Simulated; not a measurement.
AlAs, response to strain

The reference is AlAs in the zinc blende structure (space group F-43m, No. 216; a = 5.6743 Å). Axes: x, y, z lie along the cube axes.

Strains are applied to the cell and any free atomic positions relax; under biaxial strain the out-of-plane vector relaxes too.

The values are results of PBEsol (PAW, without spin-orbit coupling), earlier PAW set, not measurements.

Notes on the quantities. pressure: mean of the normal stresses, compression positive.

```json
[
 {"variant": "base", "smallest direct gap": "1.91 eV", "gap character": "indirect, Γ → X", "band gap": "1.34 eV", "volume per atom": "22.84 Å³", "pressure": "0.01 GPa"},
 {"variant": "biaxial strain +3.74 %, plane normal [001], relaxed out of plane", "smallest direct gap": "1.40 eV", "gap character": "indirect, Γ → M", "band gap": "0.97 eV", "volume per atom": "23.60 Å³", "pressure": "-2.37 GPa"},
 {"variant": "biaxial strain +3.56 %, plane normal [111], relaxed out of plane", "smallest direct gap": "1.20 eV", "gap character": "indirect, Γ → F", "band gap": "1.12 eV", "volume per atom": "24.05 Å³", "pressure": "-3.33 GPa"},
 {"variant": "isotropic strain −1.79 %", "smallest direct gap": "…", "gap character": "indirect, Γ → X", "band gap": "…", "volume per atom": "21.63 Å³", "pressure": "…"},
 {"variant": "tensor shear ε_yz = −0.72 %", "smallest direct gap": "1.84 eV", "gap character": "indirect, Γ → X", "band gap": "1.27 eV", "volume per atom": "22.84 Å³", "pressure": "0.01 GPa"},
 {"variant": "tensor shear ε_xy = −1.81 %", "smallest direct gap": "1.71 eV", "gap character": "indirect, Γ → X", "band gap": "1.11 eV", "volume per atom": "22.83 Å³", "pressure": "0.02 GPa"}
]
```

**Question.** Some entries are withheld; estimate them.

**Answer.** 
- isotropic strain −1.79 %, smallest direct gap: 2.34 eV
- isotropic strain −1.79 %, band gap: 1.25 eV
- isotropic strain −1.79 %, pressure: 4.40 GPa

No phonon test of stability was made. k-point labels follow each cell's own Brillouin zone.
